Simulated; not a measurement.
Consider ZrS2 in the CdI2 type structure (space group P-3m1, No. 164; layered, stacked along the Cartesian z axis).

```
CELL_PARAMETERS angstrom
      3.63482     0.00000     0.00000
     -1.81741     3.14785     0.00000
      0.00000     0.00000     5.71960
ATOMIC_POSITIONS crystal
  Zr 0.00000 0.00000 0.00000
  S  0.33333 0.66667 0.25534
  S  0.66667 0.33333 0.74466
```

Cartesian axes are those of the cell as printed.

Level of theory: PBE-D3(BJ) (PAW, without spin-orbit coupling).

For the base:

| Quantity | Result |
|---|---|
| Band gap | 0.66 eV |
| Smallest direct gap | 1.41 eV |
| Valence-band top at Γ | 0.00, -0.24, -0.24 eV |
| Pressure | 0.00 GPa |

Perturbation: uniaxial strain ε_xx = +0.50 %, all other strain components held at zero; the atoms relax in the strained cell.

### Question
What happens to the band gap, smallest direct gap, valence-band top at Γ and pressure?

### Answer
The band gap grows by 0.016 eV (0.66 eV → 0.67 eV); the smallest direct gap falls by 0.03 eV to 1.38 eV; the valence-band top at Γ (three highest levels, from the VBM) goes from 0.00, -0.24, -0.24 eV to 0.00, -0.24, -0.27 eV; the pressure (mean of the normal stresses, compression positive) goes from zero to -0.28 GPa.

No phonon test of stability was made.
